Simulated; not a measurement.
Band structure of a (001) slab of MnO (cut from a parent of space group no. 225; 8 atoms in the cell).

```yaml
crystal:
  lattice:
    - [3.18943, 0.00000, 0.00000]
    - [-3.18943, 3.18943, 0.00000]
    - [0.00000, 0.00000, 22.67170]
  atoms:
    - { symbol: Mn, position: [0.00000, 0.00000, 0.45095], spin: 4.0 }
    - { symbol: Mn, position: [0.00000, 0.50000, 0.35286], spin: 4.0 }
    - { symbol: Mn, position: [0.00000, 0.00000, 0.64714], spin: 4.0 }
    - { symbol: Mn, position: [0.00000, 0.50000, 0.54905], spin: 4.0 }
    - { symbol: O, position: [0.00000, 0.50000, 0.45095] }
    - { symbol: O, position: [0.00000, 0.00000, 0.35286] }
    - { symbol: O, position: [0.00000, 0.50000, 0.64714] }
    - { symbol: O, position: [0.00000, 0.00000, 0.54905] }
```
(The spins are starting values, not results.)

Method of the run: PBEsol+U, default PAW files made with PBE (plane waves).

Settings: basis.ecutwfc = 420 eV; kpoints.mp_grid.grid = 9 9 1; hamiltonian.xc = pbesol; hamiltonian.pseudopotentials = {kind: paw} (the program's default PAW files); hamiltonian.hubbard.sites = [{species: Mn, l: d, u_eff: 3.9}] eV; magnetization.spin_polarized = true; scf.occupations.method = gaussian; scf.occupations.width = 0.2 eV; kpoints.band_path.path = [[0.5, 0.0, 0.0], [0.0, 0.0, 0.0], [0.0, 0.5, 0.0], [0.5, 0.0, 0.0]]; kpoints.band_path.npoints = 16.

The starting cell comes from a database of computed structures (which also holds hypothetical and non-ambient phases and stackings), without a prior relaxation at this level. The slab is cut from that crystal, and its faces are unrelaxed. Its lattice was rescaled in the plane by a random factor within 2.5 % of one. The magnetic order is ferromagnetic, as set by the typed start (all Mn moments parallel), whereas bulk MnO is an antiferromagnetic insulator; other orders were not searched systematically. With U or open f shells several self-consistent states can exist. The program warned that, by what it read of turns of the moments, another magnetic order lies lower.

These are the values that this program gave, and no reference: magnets with a U can end in a higher state.

Levels in eV from the Fermi level, bands 49 to 56 of the first spin channel:
```tsv
point	49	50	51	52	53	54	55	56
M	-2.95	-2.95	-1.81	-1.81	4.15	4.15	6.16	6.16
Γ	-2.56	-2.45	-2.45	-2.40	-0.18	0.57	2.42	3.47
X	-0.21	-0.21	-0.14	-0.14	3.78	3.78	4.38	4.38
```

Bands cross the Fermi level along this path, so this ferromagnetic slab is metallic at this level, though only just: band 53 at Γ (-0.18 eV) lies barely below band 52 at X (-0.14 eV). This says nothing of the antiferromagnetic order.

The net moment of the cell came out as 20.00 μB.

Keys are those of the program.
